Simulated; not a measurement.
A 94-atom cell of O vacancy + O vacancy in monoclinic HfO2, charge +4, off equilibrium (a step of a relaxation). These are PBE, PAW (plane waves to 420 eV) values and carry that method's errors. 2×2×2 shifted k-points, no spin polarisation. The relaxation began from the geometry relaxed at the charge before, with small random moves.

```
94
Lattice="10.323 0.000 0.003 0.000 10.424 0.000 -1.800 0.000 10.552" Properties=species:S:1:pos:R:3 pbc="T T T"
Hf     1.246     0.180     1.104
Hf     0.833     2.462     3.728
Hf     3.495     2.833     1.537
Hf     3.037     4.996     4.198
O     -0.012     1.623     1.972
O      1.515     3.809     5.189
O      1.864     3.959     2.557
O      2.390     1.268     2.775
O      2.824     1.338     0.127
O      4.240     3.511     3.437
O      4.691     4.314     0.802
Hf     0.333     0.216     6.452
Hf    -0.109     2.396     9.014
Hf     2.551     2.884     6.865
Hf     2.124     5.000     9.467
O     -1.327     0.927     9.766
O     -0.822     1.717     7.070
O      0.535     3.872    10.437
O      0.984     3.967     7.800
O      1.462     1.288     7.984
O      3.317     3.505     8.722
O      3.787     4.335     6.099
Hf     1.230     5.444     1.107
Hf     0.783     7.601     3.735
Hf     3.475     8.032     1.534
Hf     3.041    10.174     4.183
O     -0.412     6.091     4.463
O      0.022     6.924     1.848
O      1.399     9.099     5.177
O      1.908     9.151     2.544
O      2.372     6.474     2.768
O      2.822     6.553     0.126
O      4.218     8.710     3.441
O      4.678     9.524     0.795
Hf     0.323     5.453     6.392
Hf    -0.113     7.597     9.018
Hf     2.590     8.042     6.824
Hf     2.139    10.197     9.460
O     -1.324     6.119     9.766
O     -0.852     6.952     7.105
O      0.545     9.083    10.436
O      0.972     9.143     7.813
O      1.466     6.488     8.042
O      1.918     6.553     5.400
O      3.348     8.720     8.716
O      3.780     9.555     6.051
Hf     6.394     0.219     1.097
Hf     5.943     2.388     3.749
Hf     8.629     2.809     1.551
Hf     8.177     4.995     4.192
O      4.682     0.908     4.474
O      5.205     1.714     1.845
O      6.605     3.871     5.166
O      7.071     3.941     2.522
O      7.535     1.252     2.777
O      7.985     1.349     0.130
O      9.345     3.396     3.487
O      9.852     4.281     0.825
Hf     5.473     0.239     6.390
Hf     5.044     2.392     9.019
Hf     7.740     2.828     6.809
Hf     7.290     4.985     9.456
O      3.844     0.898     9.761
O      4.273     1.715     7.124
O      5.704     3.868    10.441
O      6.158     3.953     7.806
O      6.627     1.279     8.031
O      7.079     1.333     5.394
O      8.494     3.494     8.710
O      8.927     4.347     6.099
Hf     6.411     5.431     1.097
Hf     5.934     7.574     3.734
Hf     8.650     8.043     1.533
Hf     8.103    10.138     4.129
O      4.750     6.098     4.490
O      5.188     6.916     1.839
O      6.593     9.077     5.141
O      7.036     9.144     2.518
O      7.534     6.474     2.760
O      7.989     6.555     0.124
O      9.424     8.808     3.446
O      9.859     9.502     0.772
Hf     5.511     5.437     6.390
Hf     5.058     7.598     9.010
Hf     7.751     8.059     6.807
Hf     7.291    10.205     9.446
O      3.845     6.111     9.756
O      4.304     6.934     7.120
O      5.707     9.089    10.433
O      6.159     9.167     7.777
O      6.653     6.489     8.032
O      7.097     6.556     5.399
O      8.511     8.746     8.676
O      8.983     9.605     6.003
```

Problem. Which atoms (counted from 1) feel the largest forces, and how much energy is released by the end of this relaxation?

Solution. 
```tsv
atom	Fx	Fy	Fz	size (eV/Å)
Hf2	-0.45	2.78	-3.74	4.68
Hf12	-0.46	-3.47	2.39	4.23
Hf14	2.18	1.34	2.04	3.27
Hf26	1.76	-1.91	-1.63	3.06
Hf74	-2.48	-0.26	-0.42	2.53
O29	0.01	1.84	0.16	1.85
```
Relaxation lowers the energy by 4.87 eV.
